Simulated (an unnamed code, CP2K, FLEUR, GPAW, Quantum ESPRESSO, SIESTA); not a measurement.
## One structure in several programs: Cd2Hg (I4/mmm, 3 atoms in the cell)

Self-consistent single point.

```xyz
3
Lattice="-1.9855 1.9855 4.2407 1.9855 -1.9855 4.2407 1.9855 1.9855 -4.2407" Properties=species:S:1:pos:R:3 pbc="T T T"
Cd     0.0000     0.0000     2.8345
Cd     0.0000     0.0000     5.6468
Hg     0.0000     0.0000     0.0000
```

Shared settings, as the unnamed code writes them: kpoints.mp_grid.grid = 10 10 10; scf.occupations.method = gaussian; scf.occupations.width = 0.272 eV. Potentials and cutoffs stand in the table.

```
code                                                                                                                                 model  pressure (GPa)  largest force (eV/Å)           cutoff
----------------  ------------------------------------------------------------------------------------------------------------------------  --------------  --------------------  ---------------
CP2K                                                  LDA (Pade form), GPW, DZVP-MOLOPT-SR-GTH basis, GTH-PADE potentials (GTH_POTENTIALS)           -2.13                 0.045      grid 500 Ry
Quantum ESPRESSO                                                                       LDA (PZ), GBRV 1.5 ultrasoft (LDA) pseudopotentials           -3.45                 0.039            40 Ry
SIESTA            LDA PW92, numerical atomic orbitals DZP, PseudoDojo LDA standard norm-conserving potentials (rewritten from UPF to PSML)           -7.40                 0.059      grid 400 Ry
GPAW                                                                         LDA (Perdew-Wang 92), GPAW PAW datasets LDA (gpaw-data 1.0.1)           -3.63                 0.038           550 eV
FLEUR                                                         LDA (Perdew-Zunger), all-electron FLAPW (FLEUR), scalar-relativistic valence               –                 0.037  Kmax 4.1 1/bohr
unnamed                                                                                                LDA (PW92), PAW files made with PBE           -3.38                 0.038          default
```

A dash marks a value that a program does not give, or that is left out as unsure.

On the unnamed code's run: spin-orbit coupling is off.

The spread over the programs that give each value: pressure within 5.27 GPa; largest force within 0.022 eV/Å.

CP2K and SIESTA use small atom-centred bases, whose incompleteness enters pressures, forces and empty levels differently from a plane-wave cutoff. FLEUR treats all electrons, but the usual bases taken here (sphere radii, linearisation, local orbitals, empty states) were not tested for convergence, so the values are no reference for the others. The unnamed code's pressure is given at a fixed set of plane waves, as the other plane-wave codes print theirs. The same LDA comes in different parametrisations, which differ slightly. In the pressure, CP2K (by 1.32) and SIESTA (by 3.95) lie more than 1 GPa from the median of the plane-wave programs.

The starting cell comes from a database of computed structures (which also holds hypothetical and non-ambient phases and stackings), without a prior relaxation at this level. Its lattice was rescaled by a random factor within 2.5 % of one.

Left out of this page: Elk (not drawn, or without a comparable value).

Keys are those of the unnamed code.
